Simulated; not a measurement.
fcc Pt (0 0 1) on zinc-blende InAs (0 0 1) (film strained to the substrate, faces as cut)

A periodic stack without vacuum, fcc Pt (0 0 1) on zinc-blende InAs (0 0 1) (film strained to the substrate, faces as cut): substrate slab As10In12, film Pt30, surface cells [[0, -1], [2, 1]] and [[-3, -1], [-1, -2]], film strained by -1.5 and -1.5 %, faces In/In and Pt/Pt as cut (like faces can put a slab off its formula).

The start was prepared with a machine-learned potential, and the result is one local minimum, with the in-plane cell held and forces under 0.04 eV/Å; the InAs faces have rearranged: at each interface one As atom now lies outside the outermost In atoms, nearest the Pt.

All values below come from PBE (plane waves to 420 eV, PAW). No spin–orbit coupling; the runs are not spin-polarised; PBE gaps are too small against experiment. Its k-point mesh 4×4×1, Fermi–Dirac width 0.05 eV.

```
Quantity                                                                                    Value
--------------------------------------------------------------------------------  ---------------
interface area                                                                            38.3 Å²
period                                                                                    30.13 Å
gaps between the outermost planes at the two interfaces                           1.38 and 1.40 Å
In–Pt contacts across the interfaces within 1.22 times the sum of covalent radii  16, mean 2.83 Å
As–Pt contacts across the interfaces within 1.22 times the sum of covalent radii   8, mean 2.51 Å
```

```
CELL_PARAMETERS angstrom
      6.18514     0.00051    -0.08568
      0.00088     6.18486     0.10100
     -2.98286     0.99221    30.19253
ATOMIC_POSITIONS crystal
  As 0.62381 0.31407 0.01694
  As 0.28291 0.70414 0.10127
  As 0.93338 0.16481 0.29190
  As 0.43336 0.66801 0.29345
  As 0.35997 0.16327 0.18870
  As 0.90491 0.71547 0.18848
  As 0.07058 0.30165 0.57300
  As 0.46790 0.71587 0.48890
  As 0.48051 0.16477 0.39538
  As 0.01713 0.60956 0.39773
  In 0.00548 0.05320 0.12290
  In 0.58114 0.48050 0.15578
  In 0.42107 0.87895 0.02975
  In 0.13143 0.45900 0.03489
  In 0.21050 0.90620 0.34521
  In 0.71658 0.40753 0.34292
  In 0.65674 0.92159 0.24124
  In 0.16228 0.42675 0.24093
  In 0.45165 0.02478 0.55286
  In 0.63873 0.52509 0.56187
  In 0.73003 0.84341 0.43055
  In 0.25839 0.32375 0.46494
  Pt 0.92350 0.87533 0.69253
  Pt 0.52515 0.07302 0.69421
  Pt 0.72308 0.46849 0.69449
  Pt 0.31847 0.67521 0.69431
  Pt 0.12125 0.26907 0.69423
  Pt 0.98548 0.58993 0.62507
  Pt 0.58487 0.78502 0.62885
  Pt 0.77445 0.17783 0.61893
  Pt 0.38563 0.38645 0.62711
  Pt 0.18198 0.97668 0.62187
  Pt 0.99727 0.84314 0.82881
  Pt 0.59765 0.04133 0.82871
  Pt 0.79731 0.44277 0.82846
  Pt 0.39727 0.64350 0.82844
  Pt 0.19740 0.24237 0.82812
  Pt 0.05973 0.55905 0.76119
  Pt 0.66074 0.75860 0.76104
  Pt 0.86091 0.15748 0.76150
  Pt 0.46080 0.35695 0.76177
  Pt 0.25904 0.95696 0.76142
  Pt 0.06861 0.80759 0.96505
  Pt 0.68097 0.00515 0.96699
  Pt 0.86985 0.41218 0.96133
  Pt 0.46927 0.60975 0.96328
  Pt 0.26734 0.20709 0.97033
  Pt 0.13362 0.52408 0.89554
  Pt 0.73312 0.73259 0.89585
  Pt 0.93942 0.12495 0.89658
  Pt 0.53175 0.32338 0.89505
  Pt 0.33377 0.92607 0.89705
```
